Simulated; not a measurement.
Start of a relaxation of bismuthene on bismuthene on bismuthene on bismuthene (facing Bi atop Bi, which symmetry holds and which is mostly a maximum against sliding; bismuthene a predicted or substrate-bound sheet, here free):

```
CELL_PARAMETERS angstrom
      4.27875     0.00000     0.00000
     -2.13938     3.70551     0.00000
      0.00000     0.00000    35.01000
ATOMIC_POSITIONS crystal
  Bi 0.33333 0.66667 0.25707
  Bi 0.66667 0.33333 0.30677
  Bi 0.66667 0.33333 0.40246
  Bi 0.33333 0.66667 0.45216
  Bi 0.33333 0.66667 0.54784
  Bi 0.66667 0.33333 0.59754
  Bi 0.66667 0.33333 0.69323
  Bi 0.33333 0.66667 0.74293
```

Calculation: PBE+D3(BJ) (plane waves to 420 eV, PAW). Spin–orbit coupling is left out. Its k-point mesh 9×9×1, Fermi–Dirac width 0.01 eV. A dipole correction is on.

Held fixed: the whole cell; free forces relaxed under 0.012 eV/Å.

Question: What does it relax into, and how much energy is released?

Answer: The energy falls by 0.087 eV, and the end has space group P-6m2, which the start had and the run cannot lower; the largest move of an atom within the cell is 0.433 Å (Bi1).

```
CELL_PARAMETERS angstrom
      4.27875     0.00000     0.00000
     -2.13938     3.70551     0.00000
      0.00000     0.00000    35.01000
ATOMIC_POSITIONS crystal
  Bi 0.33333 0.66667 0.24470
  Bi 0.66667 0.33333 0.29448
  Bi 0.66667 0.33333 0.39925
  Bi 0.33333 0.66667 0.44893
  Bi 0.33333 0.66667 0.55107
  Bi 0.66667 0.33333 0.60075
  Bi 0.66667 0.33333 0.70552
  Bi 0.33333 0.66667 0.75530
```
